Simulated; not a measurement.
Structure of amorphous Si₂₆O₄₆ (periodic cell):

```xyz
72
Lattice="9.8641 0.0412 -0.0594 0.0412 11.0800 0.1402 -0.0594 0.1402 10.1627" Properties=species:S:1:pos:R:3 pbc="T T T"
Si     5.8940     3.8190     1.6913
Si     7.1595     7.8425     3.5069
Si     7.7365     8.5392     8.7668
Si     2.5372     1.3907     9.4658
Si     6.5451     5.8657     9.5370
Si     1.6363     8.8903     2.8988
Si     3.6187     6.2967     9.4225
Si     1.7062    10.7379     4.5015
Si     2.0481     2.7516     3.6931
Si     4.6307    10.6125     0.9709
Si     2.3695     7.2002     4.7717
Si     9.2285     3.8569     3.5981
Si     6.5378     4.9618     4.4894
Si     9.4381     6.5925     1.9154
Si     2.8944     3.7210     0.8109
Si     4.4050     9.5003     3.0963
Si     7.9866     1.5565     1.9776
Si     1.2059     9.8477     0.1477
Si     9.2380     6.1426     8.8811
Si     3.7789     4.5456     5.3534
Si     3.5451    10.8833     7.1927
Si     1.7927     5.7090     7.1949
Si     8.3873    10.5600     4.4746
Si     3.3776     9.2205     9.7675
Si     6.6720    10.8031     7.0547
Si     7.4566     0.1683     9.6754
O      6.9338     6.5485     4.5080
O      5.4048     4.6039     5.6458
O      5.7309     8.4464     3.0495
O      8.3673     1.0419     0.4588
O      6.5755     2.3579     1.8827
O      0.8283     9.8574     1.7359
O      2.0881     3.3944     2.1802
O      2.7232     6.6637     8.1240
O      0.7416     3.4289     4.4564
O      7.5034    11.1380     5.7147
O      8.0648     8.9679     4.2856
O      9.0305     7.6660     8.2638
O      5.0997    11.0567     6.7222
O      0.0843    10.7646     4.9013
O      1.1824     0.4650     9.6207
O      6.9097     9.2363     7.5388
O      9.6244     6.2070     0.3219
O      2.7926     5.2742     0.3115
O      7.8844     0.2795     2.9785
O      4.4717     3.4679     1.0398
O      0.5011     5.2783     8.0947
O      2.5026    10.7139     5.9622
O      7.1888     0.6803     8.1421
O      9.0669     2.6284     2.5279
O      1.3155     6.6293     5.9233
O      1.9703     1.1329     3.6539
O      5.7584     4.5821     3.1098
O      2.7999     4.5132     6.6853
O      3.1545     8.6306     2.2806
O      9.4558     5.2203     2.7694
O      6.1242    10.8644     0.3594
O      3.4092     5.9375     4.5268
O      8.0187     7.3559     2.1898
O      6.7741     7.5055     9.6117
O      3.4030     3.2144     4.4911
O      2.2417     2.9661     9.7320
O      5.0353     5.6039     8.9660
O      7.9200     4.0545     4.5853
O      3.1351     1.1249     7.9689
O      0.8049     7.4511     2.5689
O      3.4781     9.5424     8.1443
O      8.2865     9.7867     9.7146
O      3.6447     0.8572     0.5116
O      3.9374     7.7321    10.0889
O      7.8200     5.3319     8.6500
O      6.7222     4.8800     0.7631
```

Level of theory: PBE, spin-unpolarised, scalar-relativistic without spin-orbit coupling (plane waves to 420 eV, PAW). Three-coordinated Si can hold unpaired electrons, which such a run can't show, so the charges of such atoms are those of a closed-shell state. The usual formal charges leave 12 electrons over, so the level spacing at the Fermi energy parts defect or band states and needn't be the band gap.

A CHGNet melt-quench gave the starting glass, which DFT then relaxed. O atoms were pushed apart under 1.9 Å during the dynamics, to hinder bonds among them. The hot cell started wider than the set density and was brought back towards it in steps. It is the lowest in DFT energy of 2 quenches. It is a model cell: composition and starting density were chosen by hand, and all elements were melted together. No dispersion term was used. Its density started from a set value of 2.24 and ended at 2.19 g/cm³. Cooling (nominally 88 K/ps over its main leg) ran many orders faster than in experiment, which tends to leave more defects and strain. Values belong to this one cell and scatter from quench to quench. Volume and shape were free in the relaxation.

Cut-offs for bonds: Si-Si 2.60 Å, Si-O 1.90 Å, O-O 1.58 Å. Two cations that share two anions don't count as bonded, nor two that share one unless they lie closer than Si-Si 2.38 Å.

Problem. Give the coordination numbers, mean bond lengths and angles.

Solution. 
The mean coordination of Si by anions comes out as 3.54 (5 with 2, 2 with 3, 19 with 4); besides these there are 4 Si-Si bonds (8 if counted from both ends), and the mean coordination of O is 2.00 (46 with 2). The mean Si-O bond is 1.642 Å (spread 0.021 Å, 92 counted). The mean Si-Si bond is 2.413 Å (spread 0.026 Å, 4 counted). The bond angle at Si is mean 109.0°, spread 5.9° and the bond angle at O is mean 138.3°, spread 14.3°.

Problem. Which atoms depart from the most common coordination of their element, if Si-Si bonds count as well as Si-O bonds?

Solution. Si11 has 2 (O58 1.65 Å, O51 1.66 Å; Si6 at 2.63 Å just beyond); Si16 has 3 (O29 1.69 Å, O55 1.73 Å, Si10 2.41 Å); Si18 has 3 (O32 1.63 Å, O41 1.65 Å, Si24 2.42 Å).

Problem. What Bader charges do the atoms carry, from a run on the zone centre alone?

Solution. Means (range): Si +2.90 e (+1.53 to +3.30), O -1.64 e (-1.66 to -1.62).
```json
[
 {"atom": "Si1", "charge (e)": "+3.30"},
 {"atom": "Si2", "charge (e)": "+3.28"},
 {"atom": "Si3", "charge (e)": "+3.26"},
 {"atom": "Si4", "charge (e)": "+3.27"},
 {"atom": "Si5", "charge (e)": "+3.27"},
 {"atom": "Si6", "charge (e)": "+2.36"},
 {"atom": "Si7", "charge (e)": "+3.28"},
 {"atom": "Si8", "charge (e)": "+2.37"},
 {"atom": "Si9", "charge (e)": "+3.28"},
 {"atom": "Si10", "charge (e)": "+1.65"},
 {"atom": "Si11", "charge (e)": "+1.72"},
 {"atom": "Si12", "charge (e)": "+3.28"},
 {"atom": "Si13", "charge (e)": "+3.28"},
 {"atom": "Si14", "charge (e)": "+3.29"},
 {"atom": "Si15", "charge (e)": "+3.29"},
 {"atom": "Si16", "charge (e)": "+1.53"},
 {"atom": "Si17", "charge (e)": "+3.29"},
 {"atom": "Si18", "charge (e)": "+1.80"},
 {"atom": "Si19", "charge (e)": "+3.27"},
 {"atom": "Si20", "charge (e)": "+3.27"},
 {"atom": "Si21", "charge (e)": "+3.29"},
 {"atom": "Si22", "charge (e)": "+3.27"},
 {"atom": "Si23", "charge (e)": "+3.29"},
 {"atom": "Si24", "charge (e)": "+1.72"},
 {"atom": "Si25", "charge (e)": "+3.28"},
 {"atom": "Si26", "charge (e)": "+3.27"},
 {"atom": "O27", "charge (e)": "-1.64"},
 {"atom": "O28", "charge (e)": "-1.62"},
 {"atom": "O29", "charge (e)": "-1.65"},
 {"atom": "O30", "charge (e)": "-1.63"},
 {"atom": "O31", "charge (e)": "-1.65"},
 {"atom": "O32", "charge (e)": "-1.62"},
 {"atom": "O33", "charge (e)": "-1.65"},
 {"atom": "O34", "charge (e)": "-1.65"},
 {"atom": "O35", "charge (e)": "-1.63"},
 {"atom": "O36", "charge (e)": "-1.64"},
 {"atom": "O37", "charge (e)": "-1.65"},
 {"atom": "O38", "charge (e)": "-1.64"},
 {"atom": "O39", "charge (e)": "-1.65"},
 {"atom": "O40", "charge (e)": "-1.65"},
 {"atom": "O41", "charge (e)": "-1.63"},
 {"atom": "O42", "charge (e)": "-1.64"},
 {"atom": "O43", "charge (e)": "-1.65"},
 {"atom": "O44", "charge (e)": "-1.64"},
 {"atom": "O45", "charge (e)": "-1.65"},
 {"atom": "O46", "charge (e)": "-1.65"},
 {"atom": "O47", "charge (e)": "-1.63"},
 {"atom": "O48", "charge (e)": "-1.66"},
 {"atom": "O49", "charge (e)": "-1.64"},
 {"atom": "O50", "charge (e)": "-1.65"},
 {"atom": "O51", "charge (e)": "-1.63"},
 {"atom": "O52", "charge (e)": "-1.65"},
 {"atom": "O53", "charge (e)": "-1.65"},
 {"atom": "O54", "charge (e)": "-1.63"},
 {"atom": "O55", "charge (e)": "-1.63"},
 {"atom": "O56", "charge (e)": "-1.66"},
 {"atom": "O57", "charge (e)": "-1.66"},
 {"atom": "O58", "charge (e)": "-1.64"},
 {"atom": "O59", "charge (e)": "-1.64"},
 {"atom": "O60", "charge (e)": "-1.64"},
 {"atom": "O61", "charge (e)": "-1.64"},
 {"atom": "O62", "charge (e)": "-1.63"},
 {"atom": "O63", "charge (e)": "-1.64"},
 {"atom": "O64", "charge (e)": "-1.64"},
 {"atom": "O65", "charge (e)": "-1.64"},
 {"atom": "O66", "charge (e)": "-1.63"},
 {"atom": "O67", "charge (e)": "-1.64"},
 {"atom": "O68", "charge (e)": "-1.63"},
 {"atom": "O69", "charge (e)": "-1.64"},
 {"atom": "O70", "charge (e)": "-1.63"},
 {"atom": "O71", "charge (e)": "-1.63"},
 {"atom": "O72", "charge (e)": "-1.65"}
]
```
